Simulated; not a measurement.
A structure of (Hf,Zr,Si)OO alloy cell Hf3Zr3O16Si2 (polar orthorhombic (Pca2_1) start) off equilibrium:

```yaml
crystal:
  lattice:
    - [0.21402, 4.89255, 4.97314]
    - [0.31820, -4.97033, 5.04905]
    - [5.48294, -4.98662, 0.31189]
  atoms:
    - { symbol: Zr, position: [0.29856, 0.97253, 0.03463] }
    - { symbol: Zr, position: [0.75666, 0.44400, 0.04158] }
    - { symbol: Hf, position: [0.20031, 0.51266, 0.94372] }
    - { symbol: Si, position: [0.70288, 0.00131, 0.91727] }
    - { symbol: Si, position: [0.69605, 0.02257, 0.46446] }
    - { symbol: Hf, position: [0.17236, 0.52992, 0.43847] }
    - { symbol: Zr, position: [0.74141, 0.49600, 0.53133] }
    - { symbol: Hf, position: [0.25242, 0.99491, 0.54015] }
    - { symbol: O, position: [0.43155, 0.98816, 0.36687] }
    - { symbol: O, position: [0.87821, 0.46578, 0.35332] }
    - { symbol: O, position: [0.25247, 0.65998, 0.63285] }
    - { symbol: O, position: [0.71409, 0.13013, 0.62852] }
    - { symbol: O, position: [0.52596, 0.33406, 0.15054] }
    - { symbol: O, position: [0.98874, 0.86224, 0.10165] }
    - { symbol: O, position: [0.09439, 0.31395, 0.81982] }
    - { symbol: O, position: [0.59908, 0.79656, 0.86040] }
    - { symbol: O, position: [0.82605, 0.70510, 0.67759] }
    - { symbol: O, position: [0.35889, 0.17237, 0.69908] }
    - { symbol: O, position: [0.89681, 0.07745, 0.38485] }
    - { symbol: O, position: [0.40366, 0.60361, 0.33293] }
    - { symbol: O, position: [0.20272, 0.83193, 0.84765] }
    - { symbol: O, position: [0.71127, 0.28129, 0.86125] }
    - { symbol: O, position: [0.63588, 0.89080, 0.16125] }
    - { symbol: O, position: [0.11159, 0.36468, 0.20983] }
```

Computed with r2SCAN (plane waves to 500 eV, PAW). Spin–orbit coupling is left out. Its k-point mesh 4×4×4, Fermi–Dirac width 0.01 eV.

**Question.** What forces act on the atoms (eV/Å, in the order given), and what is the pressure?

**Answer.** 
```csv
atom,Fx,Fy,Fz
Zr1,-0.147,0.364,0.073
Zr2,0.112,-0.411,-0.165
Hf3,0.003,0.090,0.101
Si4,0.003,0.033,-0.185
Si5,-0.325,-0.278,0.083
Hf6,0.050,0.094,0.018
Zr7,-0.180,0.131,-0.328
Hf8,0.149,0.028,-0.014
O9,-0.004,0.170,0.009
O10,0.123,-0.324,0.149
O11,0.018,-0.010,0.161
O12,-0.105,0.158,-0.018
O13,0.051,0.239,0.252
O14,-0.054,-0.222,0.026
O15,0.001,-0.023,-0.070
O16,0.288,0.162,0.188
O17,-0.072,0.089,-0.065
O18,0.119,-0.068,0.041
O19,0.031,0.058,-0.062
O20,0.123,0.020,0.277
O21,0.059,-0.251,0.097
O22,0.108,0.077,-0.077
O23,-0.188,-0.056,-0.205
O24,-0.165,-0.067,-0.286
```

Pressure: -5.97 GPa.
